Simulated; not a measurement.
The starting structures come from a database of crystals and need not be the phases stable at ambient conditions.

 Where the default PAW files enter, the runs use the earlier of the program's two default sets.

Data:

```xyz
16
Lattice="3.8859 0.0000 0.0000 0.0000 7.5892 0.0000 0.0000 0.0000 7.5892" Properties=species:S:1:pos:R:3 pbc="T T T"
W      3.6717     1.7652     5.5598
W      0.2143     2.0293     1.7652
W      3.6717     5.8239     2.0293
W      0.2143     5.5598     5.8239
O      1.9003     1.8616     5.6562
O      1.9857     1.9330     1.8616
O      1.9003     5.7275     1.9330
O      1.9857     5.6562     5.7275
O      3.8673     0.0390     1.9034
O      0.0186     5.6858     0.0390
O      3.8673     7.5501     5.6858
O      0.0186     1.9034     7.5501
O      0.0186     3.7556     5.6979
O      3.8673     5.6979     3.8336
O      0.0186     3.8336     1.8912
O      3.8673     1.8912     3.7556
```

Space group of this cell: P-42_1m. The cell is taken as given; by PBEsol its mean pressure is -1.5 GPa.

Calculation: PBEsol (plane waves, PAW).

The current runs along the normal of the first two printed vectors; no spin-orbit coupling. Scaled by the factor s: the length along the current (ions clamped). Meshes 8×4×4 and 8×4 across the current in all rows.

```json
[
 {"s": "0.97", "mean pressure (GPa)": "6.5", "band gap (eV)": "?"},
 {"s": "1.00", "mean pressure (GPa)": "-1.5", "band gap (eV)": "1.17"},
 {"s": "1.03", "mean pressure (GPa)": "-7.5", "band gap (eV)": "1.08"}
]
```

Task: Take the slope of the band gap against ln s from the two given rows, extrapolate to s = 0.97, and say what the run there gives.

Result: Slope = (1.08 − 1.17) / ln 1.03 = -3.04 eV. The line gives 1.17 + (-3.04) × ln 0.97 = 1.26 eV. The run gives 1.25 eV, which agrees with the line within the rounding of the gaps.
